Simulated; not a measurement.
**Point-defect migration in monoclinic HfO2**

Some mobile defects of monoclinic HfO2. These are PBE, PAW (plane waves to 420 eV) values and carry that method's errors.

Each figure is the lowest single hop between equivalent sites among the routes that converged and passed our checks, counted from the lowest site run. It need not be the barrier to long-range diffusion, and untried routes may lie lower. Climbing-image NEB, static nuclei, fixed cells, no finite-size correction; on the finer meshes named, energies are single points at the band's geometries. Saddle orders were checked for a part of the study's bands only and are not shown. Vacancies start on their lattice site; split forms were not set up. Charge states are imposed. Spin-orbit coupling is left out.

| Defect | Route | Hop (Å) | Direction in the unit cell | Neighbours at the saddle | Cell | Barrier (eV) |
|---|---|---|---|---|---|---|
| interstitial Na, charge +1 | Na moves farthest | 1.32 | (0.23, -0.08, 0.12) | 2 Hf at 2.55; 4 O at 2.09, 2 O at 2.61 Å | 96 sites, 2×2×2 shifted | 0.10 |
| interstitial O, charge -2 | O moves farthest | 1.56 | (0.22, 0.13, 0.20) | 2 Hf at 2.00; O at 2.46, O at 2.47, 2 O at 2.48 Å | 96 sites, 2×2×2 shifted | 0.54 |
| interstitial Hf, charge +4 | Hf moves farthest | 1.46 | (0.26, -0.08, 0.11) | 2 O at 2.01, 2 O at 2.02, O at 2.17, O at 2.22 Å | 96 sites, 2×2×2 shifted | 0.57 |
| interstitial O, charge 0 | O moves farthest | 2.56 | (0.05, 0.45, -0.17) | 2 Hf at 2.19; 2 O at 1.88 Å | 96 sites, 2×2×2 shifted | 0.64 |
| O vacancy, charge +2 | a nearby O jumps into the vacancy | 2.27 | (0.14, 0.31, -0.25) | 2 Hf at 1.91 Å | 96 sites, 2×2×2 shifted | 0.80 |
